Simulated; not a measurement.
## ZnSe: electrons 2.0×10^21 cm⁻³

The parent structure is ZnSe in the zinc blende structure (space group F-43m, No. 216; a = 5.6655 Å).

The change: 0.0909 electrons added to each cell, a density of 2.0×10^21 cm⁻³, with a uniform compensating background at fixed cell and a 300 K Fermi–Dirac width.

Level of theory: r2SCAN (PAW, no spin-orbit coupling). Γ-centred 23×23×23 mesh, Fermi–Dirac width 0.0259 eV.

| quantity | base | changed | shift |
|---|---|---|---|
| gap between the host's bands | 1.87 eV | 1.83 eV | -0.04 eV |
| gap character | direct at Γ | direct at Γ | – |
| valley order (the lowest conduction-band minima on the path, energy above the VBM, named in the base's zone) | Γ 1.87 eV; L along ⟨111⟩ 3.05 eV; X along ⟨100⟩ 3.34 eV | Γ 1.83 eV; L along ⟨111⟩ 3.02 eV; X along ⟨100⟩ 3.28 eV | – |
| Fermi level relative to the doped band's edge (positive inside the band; to 0.05 eV) | – | +1.45 eV | – |

Final structure:

```
CELL_PARAMETERS angstrom
      0.00000     2.83273     2.83273
      2.83273     0.00000     2.83273
      2.83273     2.83273     0.00000
ATOMIC_POSITIONS crystal
  Se 0.75000 0.75000 0.75000
  Zn 0.00000 0.00000 0.00000
```
Cell charge -0.090923.

Carriers are added with a uniform compensating background; total energy and stress of such cells depend on the potential's zero and are not compared; many-body gap narrowing is missing at this level. Relaxations started from symmetric cells, and stability against distortions was not tested.
